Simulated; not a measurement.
Start of a relaxation of cubic SrRuO3 (0 0 1) on cubic SrTiO3 (0 0 1) (film strained to the substrate, started from cuts of the bulks and a machine-learned relaxation; slabs Sr3Ti4O11 and Ru3O8Sr2, which can lie off the formulas; started ferromagnetic), prepared with a machine-learned potential:

```xyz
31
Lattice="3.9368 0.0000 -0.0436 0.0000 3.9368 -0.0513 -1.5917 -0.6572 25.0633" Properties=species:S:1:pos:R:3 pbc="T T T"
Sr    -0.0395    -0.0957     3.2998
Ti     1.9176     1.8705     1.4690
O     -0.0340     1.7068     1.3923
O      1.9325    -0.2539     1.4642
O      1.9559     1.7803     3.3330
Sr    -0.0279    -0.0578     7.3401
Ti     1.9234     1.9011     5.3527
O      0.0190     1.8172     5.3281
O      1.9931    -0.1483     5.3356
O      2.0050     1.8509     7.2935
Sr    -0.0280    -0.0340    11.3179
Ti     1.9411     1.9230     9.2833
O      0.0580     1.8731     9.2824
O      2.0239    -0.0914     9.3097
O      2.0724     1.9059    11.2488
Ti     1.9079     1.9441    13.2145
O      0.1330     1.9414    13.0372
O      2.1252    -0.0247    13.4228
Ru     2.2254     0.0013    15.5126
O      2.1555     1.9667    15.2304
O      0.2398     0.0047    15.7379
Sr     0.2914     2.0016    17.5080
Ru     2.2860     0.0660    19.5529
O      2.2866     2.0333    19.4711
O      0.3155     0.0587    19.5694
O      2.2426     0.0289    17.5306
Sr     0.3469     2.0912    21.6638
Ru     2.3347     0.1676    23.5456
O      2.3356     2.1444    23.4014
O      0.3676     0.1963    23.6163
O      2.3103     0.1101    21.5189
```
Starting moments (μB, in the order of the record's atoms Sr Ti O O O Sr Ti O O O Sr Ti O O O Ti O O Ru O O Sr Ru O O O Sr Ru O O O): 0.0 0.0 0.0 0.0 0.0 0.0 0.0 0.0 0.0 0.0 0.0 0.0 0.0 0.0 0.0 0.0 0.0 0.0 2.0 0.0 0.0 0.0 2.0 0.0 0.0 0.0 0.0 2.0 0.0 0.0 0.0.

Computed with PBE (plane waves to 420 eV, PAW). Spin–orbit coupling is left out. Its k-point mesh 8×8×1, Fermi–Dirac width 0.05 eV.

Held fixed: cell quantities a, b, gamma; free forces relaxed under 0.04 eV/Å.

Question: What does it relax into, and how much energy is released?

Answer: The energy falls by 1.388 eV, and the end has space group P1.

```xyz
31
Lattice="3.9368 0.0000 -0.0442 -0.0008 3.9353 -0.1195 -1.6052 -1.1022 24.2008" Properties=species:S:1:pos:R:3 pbc="T T T"
Sr    -0.0256    -0.4620     3.0143
Ti     1.9356     1.5152     1.0119
O     -0.0324     1.2895     0.8981
O      1.9355    -0.6527     1.2236
O      1.9762     1.3862     2.9479
Sr    -0.0088    -0.3660     6.9779
Ti     1.9324     1.5603     4.9338
O      0.0398     1.4634     4.9239
O      2.0102    -0.5044     4.9987
O      2.0313     1.5292     6.8887
Sr     0.0059    -0.2666    10.9409
Ti     1.9605     1.6692     8.8658
O      0.0894     1.5941     8.8616
O      2.0585    -0.3729     8.9345
O      2.0914     1.6658    10.8285
Ti     1.9232     1.7462    12.7828
O      0.1588     1.7428    12.6384
O      2.1445    -0.2201    12.9536
Ru     2.1878    -0.1594    15.0343
O      2.1670     1.8035    14.8132
O      0.2176    -0.1532    15.2407
Sr     0.2424     1.8699    16.9436
Ru     2.2344    -0.0298    19.0113
O      2.2322     1.9357    18.8553
O      0.2665    -0.0263    19.1238
O      2.2105    -0.0855    17.0496
Sr     0.2891     2.0027    21.0108
Ru     2.2802     0.0979    22.9843
O      2.2774     2.0636    22.7284
O      0.3134     0.1235    23.1627
O      2.2552     0.0347    20.9703
```
Starting moments (μB, in the order of the record's atoms Sr Ti O O O Sr Ti O O O Sr Ti O O O Ti O O Ru O O Sr Ru O O O Sr Ru O O O): 0.0 0.0 0.0 0.0 0.0 0.0 0.0 0.0 0.0 0.0 0.0 0.0 0.0 0.0 0.0 0.0 0.0 0.0 2.0 0.0 0.0 0.0 2.0 0.0 0.0 0.0 0.0 2.0 0.0 0.0 0.0.
